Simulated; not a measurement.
# Formation energy of the neutral Li_i in CoP3 (Im-3): levels of theory

Consider the formation energy of the neutral Li_i in CoP3 (Im-3). Reaction: 4 CoP3 (Im-3) + Li (bcc) → cell A.

A: a supercell of 16 sites of CoP3 (Im-3) with Li off the lattice sites (12 P at 2.93 Å and 8 Co at 3.34 Å); an odd number of electrons; spin state with PBE: no moments.

Method: PAW, neutral cells at 0 K with nuclei at rest, on structures from PBE. The program runs with its default PAW set. Other levels take these structures. The lattices are those relaxed with PBE, so at other levels the solids can be strained, which adds to the spread. The cell is small for its defects, so this is an ordered compound on the host's lattice rather than an isolated defect. The value holds for the reservoirs listed; other chemical potentials shift it. The state moves with the level: A has a net moment of 0.4 μB with r2SCAN+D4 and 0.0 μB with PBE.

| Functional | value (eV) |
|---|---|
| LDA | -0.57 |
| PBEsol | ___ |
| r2SCAN+D4 | -0.28 |

Problem. What belongs in the gaps?

Solution. 
- PBEsol, value (eV): -0.49

The levels shown span 0.29 eV, from LDA (-0.57) to r2SCAN+D4 (-0.28).

Rough cost of one single point on cell A, against PBEsol's on the same shared machine and with each level's own mesh and cutoff: r2SCAN about 7 times.
